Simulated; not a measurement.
Defect calculation: Cu vacancy + Nb on the Cu site (V_Cu+Nb_Cu) in fcc Cu

All values below come from PBE, PAW (plane waves to 420 eV). Details: 32-site cell; 6×6×6 shifted k-points; start: the Cu site; Cu 2.57 Å away; no Hubbard U; not converged in cell size; the relaxation kept the symmetry of the starting site; relaxed from one start, so a lower configuration may exist.

Neighbours after relaxation, in Å: of the emptied site: Nb 2.35; of the Nb atom: Cu 2.56, Cu 2.56, Cu 2.56, Cu 2.56, Cu 2.61, Cu 2.61, Cu 2.68, Cu 2.68 (the shell may go on).

Formation energies E_f are those of the neutral cell. Chemical conditions: host crystal and elements as references (Δμ(Cu) = 0.00 eV, Δμ(Nb) = 0.00 eV; Nb taken from its element, since no compound that bounds it was computed at this level; only phases computed here count, gases as isolated molecules at 0 K). Reference phases: Cu: fcc Cu, Nb: bcc Nb.

The name describes the start; the neighbours show where the atoms ended.

| charge | moment (μB) | point group | largest move off a lattice site (Å) | E_f, host crystal and elements as references (eV) |
|---|---|---|---|---|
| 0 | not spin-polarised | C2v | 0.21 | 2.19 |

Point groups are those of the whole cell at tolerances of 0.03 and 0.1 Å ("near" where only the looser one holds); none is given for unsettled states.

All states together cost very roughly 50 core-minutes.
